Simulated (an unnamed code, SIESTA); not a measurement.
A SIESTA input for a self-consistent single point of GaCo (P1, 2 atoms in the cell) (DFT, GGA PBE, numerical atomic orbitals DZP, PseudoDojo PBE standard norm-conserving potentials (rewritten from UPF to PSML)):

```
# files in the folder: Ga.psml Co.psml (PseudoDojo PBE standard)
SystemName  GaCo
SystemLabel gaco

NumberOfAtoms                2
NumberOfSpecies              2
%block ChemicalSpeciesLabel
  1 31 Ga
  2 27 Co
%endblock ChemicalSpeciesLabel
LatticeConstant              1.0 Bohr
%block LatticeVectors
     5.380484914    0.000000000    0.000000000
     0.000000000    5.380484914    0.000000000
     0.000000000    0.000000000    5.380484914
%endblock LatticeVectors
AtomicCoordinatesFormat      Fractional
%block AtomicCoordinatesAndAtomicSpecies
     0.500321000    0.498629000    0.504706000  1
    -0.000321000    0.001371000   -0.004706000  2
%endblock AtomicCoordinatesAndAtomicSpecies

XC.functional                GGA
XC.authors                   PBE
PAO.BasisSize                DZP
PAO.EnergyShift              0.01 Ry
MeshCutoff                   400 Ry
%block kgrid.MonkhorstPack
    7   0   0  0.0
    0   7   0  0.0
    0   0   7  0.0
%endblock kgrid.MonkhorstPack
OccupationFunction           FD
ElectronicTemperature        100.0 meV
Spin                         polarized
%block DM.InitSpin
  1 +0.00
  2 +3.00
%endblock DM.InitSpin

MaxSCFIterations             150
SCF.Mixer.Method             Pulay
SCF.Mixer.Weight             0.1
SCF.Mixer.History            8
SCF.DM.Tolerance             1.0E-05
Diag.ParallelOverK           true
WriteForces                  true
Charge.Mulliken              end
```

Q: Translate this input to the unnamed code.

A: This is the input that was run; spellings and numerical settings could be chosen otherwise.

Unnamed-code input:
```yaml
crystal:
  lattice:
    - [2.847230, 0.000000, 0.000000]
    - [0.000000, 2.847230, 0.000000]
    - [0.000000, 0.000000, 2.847230]
  atoms:
    - { symbol: Ga, position_ang: [1.424529, 1.419711, 1.437014] }
    - { symbol: Co, position_ang: [-0.000914, 0.003904, -0.013399], spin: 3.0 }
kpoints:
  mp_grid: { grid: [7, 7, 7] }
hamiltonian:
  xc: pbe
  pseudopotentials: { paw: { folder: ./paw }, kind: paw }
magnetization:
  spin_polarized: true
scf:
  occupations: { method: fermi_dirac, width: 0.0073 Ry }
output:
  forces: true
  eigenvalues: true
  stress: true
```

Basis settings and potentials, where a program has them, do not carry over. This input uses DFT, PBE, plane waves, PAW files. The width in Ry is rounded to four decimals.

The starting cell comes from a database of computed structures (which also holds hypothetical and non-ambient phases and stackings), without a prior relaxation at this level. Its atoms were displaced at random from the sites of space group no. 221.
